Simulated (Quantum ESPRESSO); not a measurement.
Quantum ESPRESSO 7.5, DFT, PBE, plane waves, PseudoDojo 0.5 standard norm-conserving PBE (local tails restored to the Coulomb form): WSe2 sheet, 1x1, atoms displaced, 3 atoms. Basis and mesh were picked for this test and aren't claimed converged.

```
Property                                                  Value
----------------------------  ---------------------------------
cell                          3.28, 3.28, 17.34 Å; 90, 90, 120°
distance to the nearest atom                     2.49 to 2.53 Å
task                                                        scf
k mesh                                                    5×5×1
ecutwfc                                                   86 Ry
ecutrho                                                  344 Ry
occupations                                               fixed
conv_thr                                               3e-09 Ry
tprnfor                                                    true
tstress                                                   false
k-point pools (-nk)                                           8
diagonalization                                 david (default)
mixing_ndim                                         8 (default)
k-points computed                                            13
bands                                                        23
electrons                                                    46
G-vectors of the density                                 117625
FFT grid                                              40×40×200
```

Settings of this run: mixing_mode = TF, mixing_beta = 0.2; 8 ranks.

```tsv
SCF iteration	band solver's avg # of iterations (first pass)	estimated scf accuracy (Ry)
1	2.0	0.07821416
2	1.0	0.06341825
3	2.0	0.01673689
4	2.0	0.01192724
5	5.3	0.01695464
6	2.0	0.00974456
7	5.8	0.01366635
8	5.3	0.08508835
9	1.0	0.08445738
10	2.2	0.05544083
11	1.0	0.06321106
12	4.7	0.01208989
13	3.6	0.03872279
14	7.9	0.35270180
…	…	…
33	5.2	0.00039213
34	4.0	0.00015362
35	5.2	0.00000665
36	5.2	0.00002004
37	5.3	0.00000244
38	3.7	0.00000247
39	5.3	0.00000449
40	5.2	0.00000166
…	…	…
57	3.0	0.00000009
58	2.0	0.00000006
59	5.3	0.00000001
60	2.4	7.4E-09
61	1.7	6.0E-09
62	3.8	7.3E-09
63	5.5	0.00000001
64	5.2	1.3E-09
```

It converged after 64 SCF iterations.

### Question
Which change of one setting makes this cycle converge in far fewer steps?

### Answer
This is not unique; one that fits is mixing_mode = plain (17 SCF iterations), all else kept. The other changes of this size gave: mixing_mode = local-TF (23); mixing_beta = 0.7 (27); mixing_beta = 1 (27); mixing_beta = 0.4 (37); mixing_beta = 0.1 (97). The first change moves the result by: energy equal as printed, forces (largest component) 0.91 meV/Å. Counts are of single runs.
